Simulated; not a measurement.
Reference: TaCr₂ (Fd-3m), PBEsol, DFPT electron-phonon coupling, linearised Boltzmann equation (plane waves, PAW, scalar-relativistic); geometry: relaxed with this functional, without spin-orbit coupling.

```
CELL_PARAMETERS angstrom
      0.00000     3.42825     3.42825
      3.42825     0.00000     3.42825
      3.42825     3.42825     0.00000
ATOMIC_POSITIONS crystal
  Ta 0.75000 0.75000 0.75000
  Ta 0.50000 0.50000 0.50000
  Cr 0.12500 0.12500 0.62500
  Cr 0.12500 0.62500 0.12500
  Cr 0.12500 0.12500 0.12500
  Cr 0.62500 0.12500 0.12500
```

The resistivity at 300 K comes out as 44 μΩ·cm and the mean free path at 300 K comes out as 2.9 nm.

Replace Cr by Be on the same sites and relax. What happens?

Be2Ta (Fd-3m): volume per atom 13.4 to 11.3 Å³; resistivity at 300 K falls (44 μΩ·cm to 39 μΩ·cm); mean free path at 300 K rises (2.9 nm to 4.7 nm).

Moves up to 11 % count as about the same. Metals; harmonic phonons alone scatter; means over directions. The mean free path is weighted by the current that each state carries. Halving the electron mesh moves these values by up to 7 %; q meshes are mostly untested. Spin-orbit coupling is left out.

Computed structure with no diffraction record at hand here (it may be known, metastable or hypothetical): Be2Ta (Fd-3m), TaCr2 (Fd-3m). Treated as nonmagnetic (a ferromagnetic start lost its moment, other orders weren't tried): TaCr2 (Fd-3m). The missing spin-orbit coupling matters most for Be2Ta (Fd-3m), TaCr2 (Fd-3m).
